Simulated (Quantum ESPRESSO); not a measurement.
Input and output of a zone-centre phonon calculation for TiTc (Pm-3m, 2 atoms in the cell) (Quantum ESPRESSO).

Method: LDA (PZ), GBRV 1.5 ultrasoft (LDA) pseudopotentials (plane waves; Quantum ESPRESSO).

```
CELL_PARAMETERS angstrom
      3.10375     0.00000     0.00000
      0.00000     3.10375     0.00000
      0.00000     0.00000     3.10375
ATOMIC_POSITIONS crystal
  Ti 0.50000 0.50000 0.50000
  Tc 0.00000 0.00000 0.00000
```

Reference input (self-consistent single point, DFT, LDA (PZ), plane waves, GBRV 1.5 ultrasoft (LDA) pseudopotentials): ecutwfc = 50 Ry; ecutrho = 400 Ry; occupations = smearing; smearing = fd; degauss = 0.0073499 Ry; potentials = {Ti: ti_lda_v1.4.uspp.F.UPF, Tc: tc_lda_v1.uspp.F.UPF}; K_POINTS = automatic 9 9 9 0 0 0; conv_thr = 1e-10 Ry. This run's input differs from it in these lines:

```diff
@@ -17,3 +17,3 @@
     smearing = 'fd'
-    degauss = 0.0073499
+    degauss = 0.0147
 /
```

Step 2 (ph.x):

```fortran
phonons at the zone centre
&INPUTPH
    prefix = 'pwscf'
    outdir = './work'
    tr2_ph = 1.0d-14
    fildyn = 'dyn.G'
/
0.0 0.0 0.0
```

Step 3 (dynmat.x):

```fortran
&INPUT
    fildyn = 'dyn.G'
    asr = 'simple'
/
```

Log, with long lists cut:

Output of step 1:

```
     Self-consistent Calculation

     iteration #  1     ecut=    50.00 Ry     beta= 0.70

---- Real-time Memory Report at c_bands before calling an iterative solver
           125 MiB given to the printing process from OS
            36 MiB allocation reported by mallinfo(arena+hblkhd)
------------------

     negative rho (up, down):  1.344E-01 0.000E+00

     total energy              =    -291.67357506 Ry
     estimated scf accuracy    <       3.71863883 Ry

     iteration #  2     ecut=    50.00 Ry     beta= 0.70

---- Real-time Memory Report at c_bands before calling an iterative solver
   [... lines left out ...]
           144 MiB given to the printing process from OS
            46 MiB allocation reported by mallinfo(arena+hblkhd)
------------------

     negative rho (up, down):  1.268E-01 0.000E+00

     total energy              =    -293.72069856 Ry
     estimated scf accuracy    <          6.0E-10 Ry

     iteration # 18     ecut=    50.00 Ry     beta= 0.70

---- Real-time Memory Report at c_bands before calling an iterative solver
           144 MiB given to the printing process from OS
            46 MiB allocation reported by mallinfo(arena+hblkhd)
------------------

     negative rho (up, down):  1.268E-01 0.000E+00
     End of self-consistent calculation

     the Fermi energy is    18.0871 ev

!    total energy              =    -293.72069856 Ry
     estimated scf accuracy    <          1.5E-11 Ry
     smearing contrib. (-TS)   =      -0.01697196 Ry
     internal energy E=F+TS    =    -293.70372660 Ry

     convergence has been achieved in  18 iterations

     negative rho (up, down):  1.268E-01 0.000E+00

     Forces acting on atoms (cartesian axes, Ry/au):

     atom    1 type  1   force =     0.00000000    0.00000000    0.00000000
     atom    2 type  2   force =     0.00000000    0.00000000    0.00000000

     Total force =     0.000000     Total SCF correction =     0.000000

     negative rho (up, down):  1.268E-01 0.000E+00
          total   stress  (Ry/bohr**3)                   (kbar)     P=     -117.04
  -0.00079562   0.00000000   0.00000000         -117.04        0.00        0.00
   0.00000000  -0.00079562   0.00000000            0.00     -117.04        0.00
   0.00000000   0.00000000  -0.00079562            0.00        0.00     -117.04

   JOB DONE.
```

Output of step 2:

```
     Reading xml data from directory:

     ./work/pwscf.save/

     G-vector sticks info
     --------------------
     sticks:   dense  smooth     PW     G-vecs:    dense   smooth      PW
     Sum        1093     553    177                27201     9771    1743

     negative rho (up, down):  1.268E-01 0.000E+00
     Reading collected, re-writing distributed wavefunctions in ./work/

     Number and degeneracy of irreps per q-point
       N         xq(1)         xq(2)         xq(3)   N irreps
       1   0.000000000   0.000000000   0.000000000       2
        3   3

     Calculation of q =    0.0000000   0.0000000   0.0000000

     phonons at the zone centre

     bravais-lattice index     =            0
     lattice parameter (alat)  =       5.8652  a.u.
   [... lines left out ...]
     Q(r) pseudized with  8 coefficients,  rinner =    1.300   1.300   1.300
                                                       1.300   1.300

     Mode symmetry, O_h (m-3m)  point group:

     Atomic displacements:
     There are    2 irreducible representations

     Representation     1      3 modes -  To be done

     Representation     2      3 modes -  To be done

     Alpha used in Ewald sum =   2.8000

     negative rho (up, down):  1.268E-01 0.000E+00
     Representation #   1 modes #   1   2   3

     Self-consistent Calculation

      iter #   1   av.it.:   7.6
      thresh= 1.000E-02 alpha_mix =  0.700 |ddv_scf|^2 =  4.558E-06

      iter #   2   av.it.:  13.2
      thresh= 2.135E-04 alpha_mix =  0.700 |ddv_scf|^2 =  1.129E-06

   [... 3 blocks of this kind left out ...]

      iter #   6   av.it.:  13.8
      thresh= 1.153E-07 alpha_mix =  0.700 |ddv_scf|^2 =  3.591E-15
     End of self-consistent calculation

     Convergence has been achieved

     Representation #   2 modes #   4   5   6

     Self-consistent Calculation

      iter #   1   av.it.:   7.2
      thresh= 1.000E-02 alpha_mix =  0.700 |ddv_scf|^2 =  3.481E-06

      iter #   2   av.it.:  13.0
      thresh= 1.866E-04 alpha_mix =  0.700 |ddv_scf|^2 =  7.557E-07

   [... 3 blocks of this kind left out ...]

      iter #   6   av.it.:  13.8
      thresh= 7.230E-08 alpha_mix =  0.700 |ddv_scf|^2 =  2.080E-15

     End of self-consistent calculation

     Convergence has been achieved

     Number of q in the star =    1
     List of q in the star:
          1   0.000000000   0.000000000   0.000000000

     Diagonalizing the dynamical matrix

     q = (    0.000000000   0.000000000   0.000000000 )

 **************************************************************************
   [... lines left out ...]
     freq (    3) =      -0.362753 [THz] =     -12.100135 [cm-1]
     freq (    4) =       7.094992 [THz] =     236.663458 [cm-1]
     freq (    5) =       7.094992 [THz] =     236.663458 [cm-1]
     freq (    6) =       7.094992 [THz] =     236.663458 [cm-1]
 **************************************************************************

     Mode symmetry, O_h (m-3m)  point group:

     freq (   1-   3) =        -12.1  [cm-1]   --> T_1u G_15  G_4- I
     freq (   4-   6) =        236.7  [cm-1]   --> T_1u G_15  G_4- I
   JOB DONE.
```

Output of step 3:

```
     diagonalizing the dynamical matrix ...

 q =      0.00000000     0.00000000     0.00000000
 **************************************************************************
     freq (    1) =       0.000000 [THz] =       0.000000 [cm-1]
 (  0.707107   0.000000     0.000000   0.000000     0.000000   0.000000   )
 (  0.707107  -0.000000     0.000000   0.000000     0.000000   0.000000   )
     freq (    2) =       0.000000 [THz] =       0.000000 [cm-1]
 (  0.000000   0.000000     0.707107   0.000000     0.000000   0.000000   )
 (  0.000000   0.000000     0.707107  -0.000000     0.000000   0.000000   )
     freq (    3) =       0.000000 [THz] =       0.000002 [cm-1]
 (  0.000000   0.000000     0.000000   0.000000    -0.707107   0.000000   )
 (  0.000000   0.000000     0.000000   0.000000    -0.707107   0.000000   )
     freq (    4) =       7.111623 [THz] =     237.218193 [cm-1]
 ( -0.898380   0.000000     0.000000   0.000000     0.000000   0.000000   )
 (  0.439219   0.000000     0.000000   0.000000     0.000000   0.000000   )
     freq (    5) =       7.111623
     Polarizability (A^3 units)
     multiply by 1.000000 for Clausius-Mossotti correction
         0.000000    0.000000    0.000000
         0.000000    0.000000    0.000000
         0.000000    0.000000    0.000000

     IR activities are in (D/A)^2/amu units

# mode   [cm-1]    [THz]      IR
    1      0.00    0.0000    0.0000
    2      0.00    0.0000    0.0000
    3      0.00    0.0000    0.0000
    4    237.22    7.1116    0.0000
    5    237.22    7.1116    0.0000
    6    237.22    7.1116    0.0000

   JOB DONE.
```

The run converged in 18 iterations. 

Summary of the result:
- Free energy E − TS: -3996.2737 eV
- Fermi level (on the code's own zero): 18.09 eV
- Pressure: -11.70 GPa
- Zone-centre frequencies (cm⁻¹; negative means imaginary): 0, 0, 0, 237, 237, 237

The starting cell comes from a database of computed structures (which also holds hypothetical and non-ambient phases and stackings), without a prior relaxation at this level. Its lattice was rescaled by up to half a per cent. Spin polarisation is off. With a pressure of about -12 GPa the cell is away from its equilibrium volume at this level.
